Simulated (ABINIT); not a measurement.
```xyz
4
Lattice="3.6868 0.0000 0.0000 -1.8434 3.1929 0.0000 0.0000 0.0000 6.0429" Properties=species:S:1:pos:R:3 pbc="T T T"
Zn     0.0000     2.1286     0.0008
Zn     1.8434     1.0643     3.0223
S      0.0000     2.1286     2.2652
S      1.8434     1.0643     5.2867
```

Level of theory: PBE, PAW (JTH v2.0 PBE PAW) (plane waves; ABINIT 10.0.3).

The set-up and first iterations of an ABINIT log for ZnS (P6_3mc, 4 atoms in the cell):

```
 Symmetries : space group P6_3 m c (#186); Bravais hP (primitive hexag.)

 -outvars: echo values of preprocessed input variables --------
            acell      1.0000000000E+00  1.0000000000E+00  1.0000000000E+00 Bohr
             ecut      3.00000000E+01 Hartree
           enunit           2
              ixc     -101130
         kptrlatt        5    0    0      0    5    0      0    0    3
          kptrlen      3.42583800E+01
            natom           4
            nband          24
            ngfft          36      36      60
          ngfftdg          50      50      80
             nkpt          10
            nstep          80
             nsym          12
           ntypat           2
           occopt           3
        pawecutdg      6.00000000E+01 Hartree
         pawxcdev           0
            rprim      6.9670276707E+00  8.2600000000E-07  0.0000000000E+00
   [... lines left out ...]
           useylm           1
             xred      3.3333333552E-01  6.6666666886E-01  1.4000218151E-04
                       6.6666666886E-01  3.3333333552E-01  5.0014000218E-01
                       3.3333333552E-01  6.6666666886E-01  3.7486000383E-01
                       6.6666666886E-01  3.3333333552E-01  8.7486000383E-01
            znucl       30.00000   16.00000

== DATASET  1 ==================================================================

 Real(R)+Recip(G) space primitive vectors, cartesian coordinates (Bohr,Bohr^-1):
 R(1)=  6.9670277  0.0000008  0.0000000  G(1)=  0.1435332  0.0828690  0.0000000
 R(2)= -3.4835146  6.0336225  0.0000000  G(2)= -0.0000000  0.1657379  0.0000000
 R(3)=  0.0000000  0.0000000 11.4194600  G(3)=  0.0000000  0.0000000  0.0875698
 Unit cell volume ucvol=  4.8003320E+02 bohr^3
 Angles (23,13,12)=  9.00000000E+01  9.00000000E+01  1.20000000E+02 degrees

 Coarse grid specifications (used for wave-functions):

 getcut: wavevector=  0.0000  0.0000  0.0000  ngfft=  36  36  60
         ecut(hartree)=     30.000   => boxcut(ratio)=   2.09570

 Fine grid specifications (used for densities):

 getcut: wavevector=  0.0000  0.0000  0.0000  ngfft=  50  50  80
         ecut(hartree)=     60.000   => boxcut(ratio)=   2.00911

   8.26599314E+02                                ecore*ucvol(ha*bohr**3)

_setup2: Arith. and geom. avg. npw (full set) are    3767.373    3767.356
--- !BeginCycle
solver: {iscf: 17, nstep: 80, nline: 4, wfoptalg: 10, }
tolerances: {tolvrs: 1.00E-12, }
...

     iter   Etot(hartree)      deltaE(h)  residm     nres2
 ETOT  1  -147.58475752691    -1.476E+02 8.681E+00 1.068E+01
 ETOT  2  -149.44430021785    -1.860E+00 7.029E-01 1.971E+01
 ETOT  3  -149.39207511737     5.223E-02 1.323E-01 9.139E+00
 ETOT  4  -149.38420979896     7.865E-03 1.194E-01 2.042E+00
 ETOT  5  -149.37758730940     6.622E-03 4.409E-02 1.399E-01
```

**Question.** Will this run converge, and how will it end?

**Answer.** The run converged in 42 iterations. Its thresholds were met; that alone does not show that basis and mesh suffice. It ends on: free energy E − TS -4064.81 eV; top of the valence band (on the code's own zero) 6.71 eV; gap on the k-point mesh 2.65 eV; pressure 11.55 GPa; largest force (vector length) 0.041 eV/Å. The log goes on:

```
   [... 33 lines left out ...]
 ETOT 39  -149.37913545047    -2.558E-13 2.921E-09 1.104E-11
 ETOT 40  -149.37913545047    -9.663E-13 5.471E-09 6.033E-12
 ETOT 41  -149.37913545047     8.811E-13 1.579E-09 2.485E-12
 ETOT 42  -149.37913545047     3.411E-13 2.934E-09 3.967E-13
 At SCF step   42       nres2   =  3.97E-13 < tolvrs=  1.00E-12 =>converged.

 Cartesian components of stress tensor (hartree/bohr^3)
  sigma(1 1)= -3.91350474E-04  sigma(3 2)=  0.00000000E+00
  sigma(2 2)= -3.91350474E-04  sigma(3 1)=  0.00000000E+00
  sigma(3 3)= -3.95178649E-04  sigma(2 1)=  6.89408669E-15

 ----iterations are completed or convergence reached----

 reduced coordinates (array xred) for    4 atoms
       0.333333335523      0.666666668857      0.000140002182
       0.666666668856      0.333333335523      0.500140002182
       0.333333335523      0.666666668857      0.374860003825
       0.666666668856      0.333333335523      0.874860003825
 cartesian forces (eV/Angstrom) at end:
    1     -0.00000000000000    -0.00000000000000     0.04105341075074
    2     -0.00000000000000    -0.00000000000000     0.04105341075074
    3      0.00000000000000    -0.00000000000000    -0.04105341075074
   [... lines left out ...]
 Fermi (or HOMO) energy (hartree) =   0.29550   Average Vxc (hartree)=  -0.36082
 Fermi (or HOMO) energy (eV) =   8.04084   Average Vxc (eV)=  -9.81829
   [... lines left out ...]
local_psp           : -1.44383914786250E+02
internal            : -1.49379135663801E+02
'-kT*entropy'       : -9.66100553261144E-15
total_energy        : -1.49379135663801E+02
total_energy_eV     : -4.06481300122270E+03
...

-Cartesian components of stress tensor (GPa)         [Pressure=  1.1551E+01 GPa]
- sigma(1 1)= -1.15139265E+01  sigma(3 2)=  0.00000000E+00
- sigma(2 2)= -1.15139265E+01  sigma(3 1)=  0.00000000E+00
- sigma(3 3)= -1.16265553E+01  sigma(2 1)=  2.02830999E-10

 Calculation completed.
```

For comparison: a first run was changed to give this one (lattice scaled by 0.98), and from it to this one the free energy goes up by 57.4 meV/atom, the pressure goes from 5.23 to 11.55 GPa, the largest force goes from 0.023 to 0.041 eV/Å and the gap on the mesh goes from 2.365 to 2.646 eV.

The starting cell comes from a database of computed structures (which also holds hypothetical and non-ambient phases and stackings), without a prior relaxation at this level. Its lattice was rescaled by a random factor within 2.5 % of one. For this run, on top of that: lattice scaled by 0.98. With a pressure of about 12 GPa the cell is away from its equilibrium volume at this level.

The run was DFT, PBE, plane waves, PAW (JTH v2.0 PBE PAW). Main settings of its input:

```
key                                           value
----------  ---------------------------------------
pseudos     [Zn.GGA_PBE-JTH.xml, S.GGA_PBE-JTH.xml]
ecut                                          30 Ha
pawecutdg                                     60 Ha
pawxcdev                                          0
occopt                                            3
tsmear                                      0.05 eV
ngkpt                                         5 5 3
nshiftk                                           1
shiftk                                        0 0 0
potentials                         JTH v2.0 PBE PAW
nband                                            24
kptopt                                            1
```
